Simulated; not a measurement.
NiS (P6_3/mmc), PBEsol, DFPT electron-phonon coupling, linearised Boltzmann equation: phonon-limited resistivity 49.6 μΩ·cm at 300 K along y (a = (3.41, 0.00, 0.00) Å; b = (-1.70, 2.95, 0.00) Å; c = (0.00, 0.00, 5.08) Å), current-weighted mean free path 3.2 nm, Drude plasma energy 4.12 eV.

Estimate the resistivity of a 20 nm square wire with diffuse walls from ρ ≈ ρ₀(1 + 3ℓ/4d).

1 + 0.75 × 3.2/20 = 1.12, so ρ ≈ 55.6 μΩ·cm and a line 1 μm long has 1390 Ω. The formula is the free-electron limit for d well above ℓ; grain boundaries add to it.

What is the classical skin depth at 1 GHz (nonmagnetic, μ₀ = 1.257×10⁻⁶ H/m)?

δ = √(ρ/(π f μ₀)) = 11200 nm.

What Drude relaxation time do resistivity and plasma energy imply?

ω_p = 6.26e15 s⁻¹, so τ = 1/(ε₀ ω_p² ρ) = 5.81 fs, a damping ħ/τ of 113 meV.

A metal at this level (no band gap). Only scattering by harmonic phonons is included (no impurities, grain boundaries, electron-electron scattering or thermal expansion). Spin-orbit coupling is left out. Halving the electron mesh (28x28x16) moves the resistivity by up to 8 % at 300 K, the mean free path by up to 6 %. Smearing 0.20 eV; phonons on a 5x5x3 q mesh, which this run doesn't test.

Formula and space group known from diffraction (Crystallography Open Database), not checked to be the room-temperature form: NiS (P6_3/mmc). Treated as nonmagnetic (a ferromagnetic start lost its moment, other orders weren't tried): NiS (P6_3/mmc).
